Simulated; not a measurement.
Data:

```yaml
crystal:
  lattice:
    - [-2.92759, 4.38166, 2.88903]
    - [2.92759, -4.38166, 2.88903]
    - [2.92759, 4.38166, -2.88903]
  atoms:
    - { symbol: Si, position: [0.75000, 0.75000, 0.00000] }
    - { symbol: Si, position: [0.25000, 0.25000, 0.00000] }
    - { symbol: Se, position: [0.13262, 0.22751, 0.36012] }
    - { symbol: Se, position: [0.86738, 0.77249, 0.63988] }
    - { symbol: Se, position: [0.36738, 0.72751, 0.09489] }
    - { symbol: Se, position: [0.63262, 0.27249, 0.90511] }
```

The numbers are results of PBEsol+D3BJ, rigid bands (plane waves, PAW, scalar-relativistic), not measurements. How the cell was made: cell and atoms relaxed with PBEsol+d3bj.

What conductivity effective mass do dilute electrons have at 300 K?

0.50 (x), 0.39 (y), 0.62 (z) mₑ.

And the band gap?

1.25 eV at this level; semilocal functionals usually fall short of the measured gap.

Rigid bands, one relaxation time for all states, no polarons. Spin-orbit coupling is left out; where it splits the top of the valence band it changes the hole mass and lowers the gap by about a third of the splitting. Geometry: cell and atoms relaxed with PBEsol+D3(BJ).

Formula and space group known from diffraction (Crystallography Open Database), not checked to be the room-temperature form: SiSe2 (Ibam). PBEsol with a dispersion correction tends to overbind, so the cell can be several per cent short, in bad cases over ten, which usually narrows a gap: SiSe2 (Ibam).
